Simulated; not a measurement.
Defect: Zr vacancy in monoclinic ZrO2 with all lengths changed by -1 %, charge state -4. All values below come from PBE, PAW (plane waves to 420 eV).

The input:

Input:
```yaml
crystal:
  lattice:
    - [10.27488851, 0.0, 0.0]
    - [0.0, 10.37870773, 0.0]
    - [-1.78901174, 0.0, 10.4987623]
  atoms:
    - { symbol: Zr, position: [0.1380656, 0.2290479, 0.8570669] }
    - { symbol: Zr, position: [0.1401542, 0.7297261, 0.3556435] }
    - { symbol: Zr, position: [0.1399259, 0.7290182, 0.8535203] }
    - { symbol: Zr, position: [0.6410761, 0.2302983, 0.3521139] }
    - { symbol: Zr, position: [0.6398697, 0.2304465, 0.8548786] }
    - { symbol: Zr, position: [0.6374896, 0.7287273, 0.3550476] }
    - { symbol: Zr, position: [0.6384885, 0.7294639, 0.8539157] }
    - { symbol: Zr, position: [0.3529053, 0.2677621, 0.1504181] }
    - { symbol: Zr, position: [0.3573323, 0.2690607, 0.6435678] }
    - { symbol: Zr, position: [0.361009, 0.7711234, 0.1484284] }
    - { symbol: Zr, position: [0.3592426, 0.7717808, 0.6449615] }
    - { symbol: Zr, position: [0.8743444, 0.2659815, 0.1493124] }
    - { symbol: Zr, position: [0.8599081, 0.2705575, 0.6453093] }
    - { symbol: Zr, position: [0.8604845, 0.7708108, 0.1466245] }
    - { symbol: Zr, position: [0.8623096, 0.7701879, 0.6454711] }
    - { symbol: Zr, position: [0.3544648, 0.4734126, 0.3962376] }
    - { symbol: Zr, position: [0.3608936, 0.477743, 0.8978982] }
    - { symbol: Zr, position: [0.3555736, 0.9872855, 0.3943107] }
    - { symbol: Zr, position: [0.3595576, 0.9804475, 0.8946613] }
    - { symbol: Zr, position: [0.8628136, 0.4770032, 0.3961841] }
    - { symbol: Zr, position: [0.8610617, 0.4802931, 0.8979763] }
    - { symbol: Zr, position: [0.8610682, 0.9810654, 0.3948761] }
    - { symbol: Zr, position: [0.8617008, 0.9798436, 0.8965104] }
    - { symbol: Zr, position: [0.1427465, 0.0211639, 0.106011] }
    - { symbol: Zr, position: [0.1398128, 0.0268954, 0.5999267] }
    - { symbol: Zr, position: [0.1408958, 0.5208158, 0.1069993] }
    - { symbol: Zr, position: [0.1418226, 0.5158662, 0.6039947] }
    - { symbol: Zr, position: [0.6387778, 0.0212399, 0.1036708] }
    - { symbol: Zr, position: [0.6388351, 0.0198993, 0.6032963] }
    - { symbol: Zr, position: [0.6401825, 0.5171641, 0.1054411] }
    - { symbol: Zr, position: [0.6386352, 0.5205013, 0.6035647] }
    - { symbol: O, position: [0.0369405, 0.0772733, 0.4130794] }
    - { symbol: O, position: [0.0417885, 0.0656969, 0.9054862] }
    - { symbol: O, position: [0.0416301, 0.568098, 0.4104167] }
    - { symbol: O, position: [0.0407691, 0.5718735, 0.9124057] }
    - { symbol: O, position: [0.5407824, 0.0739563, 0.4135579] }
    - { symbol: O, position: [0.53916, 0.073705, 0.9123871] }
    - { symbol: O, position: [0.5368817, 0.5742206, 0.4148029] }
    - { symbol: O, position: [0.5402615, 0.5726545, 0.9136987] }
    - { symbol: O, position: [0.4626782, 0.4223569, 0.0855433] }
    - { symbol: O, position: [0.4650222, 0.4222114, 0.5873177] }
    - { symbol: O, position: [0.4605988, 0.9250933, 0.0852162] }
    - { symbol: O, position: [0.4627776, 0.9241421, 0.5872312] }
    - { symbol: O, position: [0.9579495, 0.4345158, 0.0928968] }
    - { symbol: O, position: [0.9597003, 0.4279259, 0.5886787] }
    - { symbol: O, position: [0.9598449, 0.9295612, 0.0896502] }
    - { symbol: O, position: [0.9618091, 0.9268126, 0.5853811] }
    - { symbol: O, position: [0.4632881, 0.3235403, 0.3372686] }
    - { symbol: O, position: [0.4611701, 0.3239272, 0.8359067] }
    - { symbol: O, position: [0.4608485, 0.8271488, 0.3364961] }
    - { symbol: O, position: [0.4601391, 0.8234104, 0.8366621] }
    - { symbol: O, position: [0.946033, 0.3054515, 0.3399028] }
    - { symbol: O, position: [0.958267, 0.3218864, 0.8395025] }
    - { symbol: O, position: [0.9597753, 0.8226926, 0.3381737] }
    - { symbol: O, position: [0.9599771, 0.8208534, 0.8374707] }
    - { symbol: O, position: [0.0452026, 0.1879615, 0.1226961] }
    - { symbol: O, position: [0.0383678, 0.1778476, 0.6644401] }
    - { symbol: O, position: [0.0401268, 0.6793356, 0.1632193] }
    - { symbol: O, position: [0.0408338, 0.6772813, 0.6619611] }
    - { symbol: O, position: [0.5394605, 0.1769868, 0.1636172] }
    - { symbol: O, position: [0.5412294, 0.176518, 0.6632873] }
    - { symbol: O, position: [0.5382822, 0.6734084, 0.1651239] }
    - { symbol: O, position: [0.5388253, 0.6759136, 0.6640362] }
    - { symbol: O, position: [0.226924, 0.3680572, 0.4959878] }
    - { symbol: O, position: [0.2223641, 0.3708234, 0.9923063] }
    - { symbol: O, position: [0.2216629, 0.8721269, 0.4906404] }
    - { symbol: O, position: [0.2233472, 0.870464, 0.9914942] }
    - { symbol: O, position: [0.7236639, 0.3708829, 0.4916347] }
    - { symbol: O, position: [0.7267147, 0.3691356, 0.993234] }
    - { symbol: O, position: [0.7243486, 0.8704839, 0.4916909] }
    - { symbol: O, position: [0.7235802, 0.8703264, 0.991255] }
    - { symbol: O, position: [0.2769227, 0.1288822, 0.0052168] }
    - { symbol: O, position: [0.2862379, 0.1195375, 0.5141262] }
    - { symbol: O, position: [0.2775307, 0.6290955, 0.0100069] }
    - { symbol: O, position: [0.2765523, 0.6310655, 0.5097737] }
    - { symbol: O, position: [0.7764039, 0.128045, 0.0088783] }
    - { symbol: O, position: [0.7775027, 0.1291896, 0.508302] }
    - { symbol: O, position: [0.7756181, 0.6296564, 0.0092248] }
    - { symbol: O, position: [0.7770702, 0.6285193, 0.5086797] }
    - { symbol: O, position: [0.2830267, 0.1000049, 0.2447872] }
    - { symbol: O, position: [0.2753109, 0.1220985, 0.7593515] }
    - { symbol: O, position: [0.2766956, 0.6234591, 0.2613205] }
    - { symbol: O, position: [0.2773596, 0.6194628, 0.7592345] }
    - { symbol: O, position: [0.7766039, 0.119026, 0.2561651] }
    - { symbol: O, position: [0.7770961, 0.1205612, 0.7586015] }
    - { symbol: O, position: [0.7766053, 0.6201559, 0.2596315] }
    - { symbol: O, position: [0.776697, 0.6207288, 0.759232] }
    - { symbol: O, position: [0.22845, 0.3829885, 0.2368392] }
    - { symbol: O, position: [0.2217325, 0.3775844, 0.7451191] }
    - { symbol: O, position: [0.2209893, 0.8775001, 0.2428226] }
    - { symbol: O, position: [0.2229668, 0.8803839, 0.740163] }
    - { symbol: O, position: [0.7256626, 0.3787128, 0.2419183] }
    - { symbol: O, position: [0.7238901, 0.3794727, 0.7420788] }
    - { symbol: O, position: [0.722603, 0.8790496, 0.240977] }
    - { symbol: O, position: [0.7245414, 0.8791581, 0.7417888] }
  symmetry: { detect: false }
basis:
  ecutwfc: 420
  ecutrho_ratio: 4
  xc_grid: 2
kpoints:
  mp_grid: { grid: [1, 1, 1] }
hamiltonian:
  xc: pbe
  dispersion: none
  pseudopotentials: { kind: paw }
total_charge: -4
scf:
  occupations: { method: fermi_dirac, width: 0.01 }
  n_extra_bands: 27
  lower_state_search: "off"
relax:
  f_tol: 0.025
  max_steps: 70
  adjacent_minimum: "off"
  escape_saddle: false
output:
  forces: true
```

Output (shortened: later set-up and iteration lines, positions, band rows cut):

```
Relaxation: its limit of steps is 70 (relax.max_steps)
WARN dft: RAYON_NUM_THREADS=4 ignored (pool sized by the plan → 4); use --threads N
Pseudopotentials: kind: paw
Pseudopotential: Zr, paw, valence charge 12
Pseudopotential: O, paw, valence charge 6
Functional definition: PBE
Crystal: 95 atoms, lattice volume = 1119.589 Å³
Basis set: ecut = 420 eV, 21913 PW (Γ), exchange–correlation on 144×144×144 points (8 copies of the dense FFT grid, shifted against one another)
Bands: 407, of which v1, the nominal top of the filled ones, is band 380 counted from 1 (379 counted from 0)
Symmetry: 1 space group operations
k-points: 1
Initial density: superposition of atomic densities (neutral atoms scaled as one to the charged cell's electrons …
Initial wavefunctions: pseudopotential atomic-orbital guess
Eigensolver: davidson (1 slots, one band per worker (no LLC map))
Functional: x = pbe(κ = 0.804, μ = 0.2195149727645171), c = pbe(β = 0.06672455060314922)
SCF iter   1: F=—  HF=-166125.895549 eV  |F-HF|=—  |Δ(HF+E_count)|=         —  Δρ=1.13e-2  dr2=2.11e0  ethr=1.77e-3  ⟨swp⟩=5.0  Hψ=1594  notcnv=0
all-band conjugate gradients solve this SCF's bands
preconditioner: auto → Resta (q_TF=auto, 2.558 Å⁻¹)
SCF iter   2: F=—  HF=-166125.470696 eV  |F-HF|=—  |Δ(HF+E_count)|=   4.25e-1  Δρ=5.92e-3  dr2=3.38e-1  ethr=2.78e-4  ⟨swp⟩=2.0  Hψ=705  notcnv=0  defer=23
SCF iter   3: F=—  HF=-166125.404153 eV  |F-HF|=—  |Δ(HF+E_count)|=   6.65e-2  Δρ=2.22e-3  dr2=1.27e-1  ethr=4.45e-5  ⟨swp⟩=3.0  Hψ=707  notcnv=0  defer=23
SCF iter   4: F=—  HF=-166125.380772 eV  |F-HF|=—  |Δ(HF+E_count)|=   2.34e-2  Δρ=1.04e-3  dr2=1.23e-2  ethr=1.68e-5  ⟨swp⟩=3.0  Hψ=656  notcnv=0  defer=23
SCF iter   5: F=—  HF=-166125.382898 eV  |F-HF|=—  |Δ(HF+E_count)|=   2.13e-3  Δρ=4.89e-4  dr2=2.45e-3  ethr=1.61e-6  ⟨swp⟩=3.0  Hψ=702  notcnv=0  defer=23
SCF iter   6: F=—  HF=-166125.383283 eV  |F-HF|=—  |Δ(HF+E_count)|=   3.85e-4  Δρ=1.16e-4  dr2=2.07e-4  ethr=3.22e-7  ⟨swp⟩=2.0  Hψ=579  notcnv=0  defer=23
SCF iter   7: F=—  HF=-166125.383433 eV  |F-HF|=—  |Δ(HF+E_count)|=   1.50e-4  Δρ=9.28e-5  dr2=9.20e-5  ethr=2.73e-8  ⟨swp⟩=3.0  Hψ=612  notcnv=0  defer=23
SCF iter   8: F=-166125.383434 eV  HF=-166125.383435 eV  |F-HF|=1.14e-6  |Δ(HF+E_count)|=   2.15e-6  Δρ=3.13e-5  dr2=1.10e-5  ethr=2.06e-9  ⟨swp⟩=3.0  Hψ=1377  notcnv=0
SCF 1 converged in 8 iterations: F = -166125.383434 eV  dr2 = 1.10e-5
relax step   1: F+E_penalty+E_count = -166125.38343401 eV  Δ(F+E_penalty+E_count) = +0.000e0 eV  max|allowed force component| = 2.811e0 eV/Å  Δτ_max = 0.0000 Å  (8 SCF iters, dr2 threshold 1.56e-5 eV, accepted)
density extrapolation: transplant  |δρ|_rms = 4.732e-2 e/Å³  SAD shift = 1.175e-1 e/Å³
SCF 2 converged in 7 iterations: F = -166126.694370 eV  dr2 = 5.63e-6
relax step   2: F+E_penalty+E_count = -166126.69437036 eV  Δ(F+E_penalty+E_count) = -1.311e0 eV  max|allowed force component| = 5.695e-1 eV/Å  Δτ_max = 0.1949 Å  (7 SCF iters, dr2 threshold 1.00e-4 eV, accepted)
density extrapolation: transplant  |δρ|_rms = 4.743e-2 e/Å³  SAD shift = 1.279e-1 e/Å³
SCF 3 converged in 7 iterations: F = -166127.018751 eV  dr2 = 4.47e-6
relax step   3: F+E_penalty+E_count = -166127.01875076 eV  Δ(F+E_penalty+E_count) = -3.244e-1 eV  max|allowed force component| = 1.131e-1 eV/Å  Δτ_max = 0.2000 Å  (7 SCF iters, dr2 threshold 2.03e-5 eV, accepted)
density extrapolation: transplant  |δρ|_rms = 4.751e-2 e/Å³  SAD shift = 5.859e-2 e/Å³
SCF 4 converged in 8 iterations: F = -166127.037526 eV  dr2 = 3.40e-7
relax step   4: F+E_penalty+E_count = -166127.03752622 eV  Δ(F+E_penalty+E_count) = -1.878e-2 eV  max|allowed force component| = 1.512e-1 eV/Å  Δτ_max = 0.0566 Å  (8 SCF iters, dr2 threshold 8.00e-7 eV, accepted)
density extrapolation: transplant  |δρ|_rms = 4.753e-2 e/Å³  SAD shift = 2.012e-2 e/Å³
SCF 5 converged in 6 iterations: F = -166127.048371 eV  dr2 = 1.22e-6
relax step   5: F+E_penalty+E_count = -166127.04837065 eV  Δ(F+E_penalty+E_count) = -1.084e-2 eV  max|allowed force component| = 3.486e-2 eV/Å  Δτ_max = 0.0405 Å  (6 SCF iters, dr2 threshold 1.43e-6 eV, accepted)
density extrapolation: transplant  |δρ|_rms = 4.754e-2 e/Å³  SAD shift = 5.299e-3 e/Å³
SCF 6 converged in 6 iterations: F = -166127.048976 eV  dr2 = 9.37e-8
relax step   6: F+E_penalty+E_count = -166127.04897595 eV  Δ(F+E_penalty+E_count) = -6.053e-4 eV  max|allowed force component| = 8.718e-3 eV/Å  Δτ_max = 0.0076 Å  (6 SCF iters, accepted)
SCF converged after 6 iterations
Free energy (F): -166127.048976 eV
Harris-Foulkes:  -166127.048976 eV  (|F-HF|=2.85e-8)
Internal energy: -166127.048976 eV  (E = F + TS)
E sigma→0 (E₀):  -166127.048976 eV
Fermi energy:    12.082721 eV
--- Per-component energies (eV) ---
  E_band       = -2951.358549
  E_kinetic    = 21768.397881
  E_local      = -41375.770550  (includes V_loc(G=0)·N_el)
  E_nonlocal   = 5426.282302
  E_hartree    = 14036.933412
  E_xc         = -9857.834353
  E_vxc        = -12106.592465  (∫ρ·V_xc dr)
  E_paw        = -101665.627377  (= ΣΔE_a)
  E_vpaw       = -4737.702198  (= ΣTr[D̂ρ^β])
  E_aug_tail   = 0.159661  (compensation charges beyond the density's cutoff)
  E_ewald      = -54459.589953
  E_smearing   = -0.000000  (= −TS)
  E_closure    = -0.000000  (closes the sum)
  E_deformation_potential = -79.773193  (in the stress; not in F)
  Σ components = -166127.048976   (vs F -166127.048976, Δ=0.00e0)
  [band-id]    e_kinetic+e_local+e_nonlocal+2·e_hartree+e_vxc+e_vpaw+e_augmentation_tail = -2951.358544   (vs E_band -2951.358549, Δ=4.75e-6)
--- Forces (eV/Å), atoms counted from 1 ---
  atom   1  Zr     0.00098631     0.00024164    -0.00313731
  atom   2  Zr    -0.00360466     0.00118120    -0.00066448
  atom   3  Zr     0.00029408    -0.00022807    -0.00295393
  atom   4  Zr     0.00176562     0.00036569     0.00124407
  atom   5  Zr     0.00250088    -0.00071026     0.00179175
  atom   6  Zr     0.00266885    -0.00115719     0.00478942
  atom   7  Zr    -0.00107501    -0.00459256     0.00347302
  atom   8  Zr    -0.00037984     0.00070587     0.00110005
  atom   9  Zr    -0.00204384     0.00199873    -0.00605747
  atom  10  Zr     0.00077774    -0.00038822     0.00231486
  atom  11  Zr    -0.00039840     0.00073634    -0.00207276
  atom  12  Zr     0.00126684    -0.00069500     0.00684037
  atom  13  Zr     0.00018894     0.00120888    -0.00077635
  atom  14  Zr     0.00142155     0.00091814     0.00191510
  atom  15  Zr    -0.00123039     0.00161828    -0.00594043
  atom  16  Zr    -0.00019434     0.00065989     0.00031313
  atom  17  Zr     0.00105241    -0.00082461    -0.00101374
  atom  18  Zr    -0.00098173     0.00209726     0.00070294
  atom  19  Zr    -0.00116636    -0.00084625     0.00151546
  atom  20  Zr     0.00242277    -0.00402682    -0.00871859
  atom  21  Zr    -0.00289549    -0.00044094    -0.00088070
  atom  22  Zr     0.00702363     0.00314309     0.00219752
  atom  23  Zr    -0.00035173     0.00108555     0.00117698
  atom  24  Zr    -0.00279037     0.00560799     0.00550515
  atom  25  Zr    -0.00552867    -0.00088780    -0.00843055
  atom  26  Zr    -0.00182438    -0.00201630     0.00488110
  atom  27  Zr    -0.00210571    -0.00067681    -0.00154512
  atom  28  Zr     0.00231706    -0.00095091     0.00521313
  atom  29  Zr     0.00411795    -0.00092304    -0.00325713
  atom  30  Zr     0.00174986     0.00005347     0.00308049
  atom  31  Zr     0.00026811    -0.00212159    -0.00306063
  atom  32  O      0.00092476    -0.00274343     0.00411078
  atom  33  O     -0.00129114    -0.00054523    -0.00162301
  atom  34  O      0.00187988    -0.00247915     0.00284018
  atom  35  O      0.00155977     0.00213272     0.00023223
  atom  36  O      0.00054017     0.00054723     0.00109180
  atom  37  O      0.00073731    -0.00004921    -0.00036464
  atom  38  O      0.00082078     0.00025410     0.00137873
  atom  39  O     -0.00122178     0.00063202    -0.00003110
  atom  40  O     -0.00148843     0.00009308    -0.00003006
  atom  41  O     -0.00358758    -0.00129950    -0.00094252
  atom  42  O     -0.00091132    -0.00163543    -0.00185791
  atom  43  O     -0.00200193    -0.00062227     0.00073109
  atom  44  O      0.00176621     0.00424451    -0.00409145
  atom  45  O      0.00191114    -0.00067780     0.00238575
  atom  46  O      0.00104118     0.00057706    -0.00113756
  atom  47  O      0.00038283     0.00140763     0.00052038
  atom  48  O      0.00064089    -0.00239087    -0.00034569
  atom  49  O      0.00086169    -0.00018964    -0.00025015
  atom  50  O     -0.00216892    -0.00048325    -0.00119117
  atom  51  O      0.00007234     0.00235963     0.00117991
  atom  52  O     -0.00466468     0.00314710    -0.00200435
  atom  53  O     -0.00135855    -0.00042897     0.00215568
  atom  54  O     -0.00230458     0.00100696     0.00090952
  atom  55  O      0.00330199    -0.00163648     0.00205388
  atom  56  O      0.00057234    -0.00197753    -0.00117395
  atom  57  O     -0.00080124     0.00168983     0.00045381
  atom  58  O      0.00158936    -0.00115536    -0.00270113
  atom  59  O      0.00219828     0.00046850     0.00257338
  atom  60  O      0.00156134     0.00091045    -0.00056672
  atom  61  O      0.00059433    -0.00135113     0.00284196
  atom  62  O     -0.00071414    -0.00102924    -0.00169701
  atom  63  O      0.00022761     0.00064973    -0.00028764
  atom  64  O     -0.00039193    -0.00049918    -0.00020030
  atom  65  O     -0.00098108    -0.00074687    -0.00116857
  atom  66  O      0.00269058    -0.00088942     0.00112048
  atom  67  O     -0.00185412    -0.00077058    -0.00222152
  atom  68  O     -0.00042529    -0.00105313     0.00060871
  atom  69  O      0.00101417    -0.00164129    -0.00229387
  atom  70  O     -0.00110096    -0.00132207    -0.00014599
  atom  71  O     -0.00011758     0.00055039    -0.00303719
  atom  72  O      0.00114364    -0.00008859     0.00107700
  atom  73  O      0.00187876     0.00112995     0.00047454
  atom  74  O      0.00090044     0.00013037    -0.00099353
  atom  75  O      0.00087408    -0.00069427     0.00135716
  atom  76  O     -0.00014808     0.00067327    -0.00310293
  atom  77  O     -0.00054976     0.00142117     0.00199319
  atom  78  O     -0.00144749    -0.00102121    -0.00109633
  atom  79  O     -0.00146083     0.00226177     0.00147265
  atom  80  O     -0.00557995     0.00010109    -0.00018373
  atom  81  O      0.00063998    -0.00026967     0.00365731
  atom  82  O      0.00145564    -0.00027648     0.00013065
  atom  83  O      0.00013200     0.00095503     0.00171343
  atom  84  O      0.00005303     0.00197622    -0.00264776
  atom  85  O     -0.00127215    -0.00078569     0.00071329
  atom  86  O     -0.00045438     0.00032158    -0.00035388
  atom  87  O     -0.00047991     0.00031953     0.00125314
  atom  88  O     -0.00237628     0.00091114    -0.00174157
  atom  89  O      0.00188091    -0.00061127     0.00125014
  atom  90  O      0.00111181     0.00228738    -0.00136039
  atom  91  O     -0.00082544    -0.00016273     0.00215325
  atom  92  O      0.00328174    -0.00290088    -0.00151758
  atom  93  O     -0.00082586    -0.00006961     0.00130427
  atom  94  O     -0.00184764     0.00181642    -0.00298727
  atom  95  O      0.00015922    -0.00048797    -0.00001964
  max |Σ_I F_I| component: 1.26e-4 eV/Å
--- Band table ---
  band table: none
--- Relaxed structure (6 steps of the walk, 6 accepted, 0 SCFs on fresh bases) ---
  F+E_penalty+E_count = -166127.04897595 eV   max|allowed force component| = 8.718e-3 eV/Å
```
